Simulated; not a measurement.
A user runs the unnamed code on a sheet of MgH2 (3 atoms in the cell) and asks whether the run is sound. The aim is a self-consistent single point with DFT, LDA (PW92), plane waves, default PAW files made with PBE.

Cell that was meant: a = 2.5274 Å, b = 2.5274 Å, c = 16.4085 Å, α = 90.00°, β = 90.00°, γ = 120.00°.

Part of the input:

Unnamed-code input:
```yaml
    - { symbol: Mg, position: [0.666667, 0.333333, 0.500000] }
    - { symbol: H, position: [0.333333, 0.666667, 0.426608] }
    - { symbol: H, position: [0.333333, 0.666667, 0.573392] }
basis:
  ecutrho_ratio: 2
kpoints:
  mp_grid:
    grid: [10, 10, 1]
```

Output (repeated stretches shortened):

```
   [... lines left out ...]
k-points: 14 of 100 (time reversal used)
PAW frozen core: Mg, regenerated for the run's functional, and the local potential with it
Initial density: superposition of atomic densities (neutral atoms: chi_scale 0, normalization atom), corrected by the library's trained network
Initial wavefunctions: pseudopotential atomic-orbital guess
Eigensolver: davidson
Functional: x = slater, c = lda
SCF iter   1: F=—  HF=-1931.662544 eV  |F-HF|=—  |Δ(HF+E_count)|=         —  Δρ=4.58e-3  dr2=1.94e-2  ethr=1.77e-3  ⟨swp⟩=6.6  Hψ=1080  notcnv=0
all-band conjugate gradients solve this SCF's bands
preconditioner: auto → none
SCF iter   2: F=—  HF=-1931.655313 eV  |F-HF|=—  |Δ(HF+E_count)|=   7.23e-3  Δρ=1.91e-3  dr2=2.60e-3  ethr=1.62e-4  ⟨swp⟩=2.9  Hψ=334  notcnv=0
SCF iter   3: F=—  HF=-1931.655508 eV  |F-HF|=—  |Δ(HF+E_count)|=   1.95e-4  Δρ=6.62e-4  dr2=3.57e-4  ethr=2.16e-5  ⟨swp⟩=2.0  Hψ=156  notcnv=0
SCF iter   4: F=—  HF=-1931.655852 eV  |F-HF|=—  |Δ(HF+E_count)|=   3.44e-4  Δρ=8.82e-5  dr2=7.57e-6  ethr=2.98e-6  ⟨swp⟩=2.0  Hψ=164  notcnv=0
SCF iter   5: F=—  HF=-1931.655865 eV  |F-HF|=—  |Δ(HF+E_count)|=   1.32e-5  Δρ=5.28e-6  dr2=1.61e-8  ethr=6.31e-8  ⟨swp⟩=2.0  Hψ=164  notcnv=0
SCF iter   6: F=-1931.655865 eV  HF=-1931.655865 eV  |F-HF|=4.17e-10  |Δ(HF+E_count)|=   5.35e-9  Δρ=1.25e-6  dr2=6.19e-10  ethr=1.35e-10  ⟨swp⟩=6.6  Hψ=858  notcnv=0
SCF 1 converged in 6 iterations: F = -1931.655865 eV  dr2 = 6.19e-10
Free energy (F): -1931.655865 eV
Internal energy: -1931.655835 eV  (E = F + TS)
E sigma→0 (E₀):  -1931.655850 eV
Entropy (-TS):   -0.000030 eV (-0.010 meV/atom)
Fermi energy:    -2.405868 eV
--- Forces (eV/Å), atoms counted from 1 ---
  atom   1  Mg     0.00000000    -0.00000000     0.00000000
  atom   2  H     -0.00000000     0.00000000     0.14408806
  atom   3  H     -0.00000000     0.00000000    -0.14408806
--- Stress (GPa, compression-positive) ---
        8.850099       0.000000       0.000000
        0.000000       8.850099       0.000000
        0.000000       0.000000      -0.600314
  P = ⅓ Tr σ = 5.7000 GPa (57.000 kbar)
  The stress holds the Pulay correction, which leaves out the density cutoff's part. Without it, at fixed plane waves, as pw.x and ABINIT print it …
settings of this run that can trade accuracy for cost: basis.ecutrho_ratio < 4. Do not mix this run's numbers with those of runs without the same settings …
```

Question: Is this run sound? If not, what is wrong?

Answer: The input has a risky setting, a density cutoff below the recommended one, but it does almost no harm here: the energy, forces and gap printed are usable. The density and potential grid has to resolve products of orbitals and any augmentation charge. To fix it, restore the density cutoff. The run converged in 6 iterations, and against the sound input the free energy stays essentially unchanged (within 1 meV/atom), the largest force stays at 0.144 eV/Å and the gap on the mesh stays at 1.342 eV. The full log also holds (shortened here): “WARN basis.ecutrho_ratio = 2 (ecutrho = 840 eV) is below the records' recommended cutoff”.

The sound input it was made from differs as follows (other fixes are possible):
```diff
-basis:
-  ecutrho_ratio: 2
```

With that input, the run converged in 6 iterations: free energy E − TS (on the zero of these files) -1931.6548 eV; gap on the k-point mesh 1.34 eV; pressure averaged over the cell with its vacuum 5.69 GPa; largest force (vector length) 0.144 eV/Å (DFT, LDA (PW92), plane waves, default PAW files made with PBE).

On the sound input: the starting cell was generated: these elements placed on a structure prototype, without a prior relaxation; it need not be a known phase or ordering of this composition.
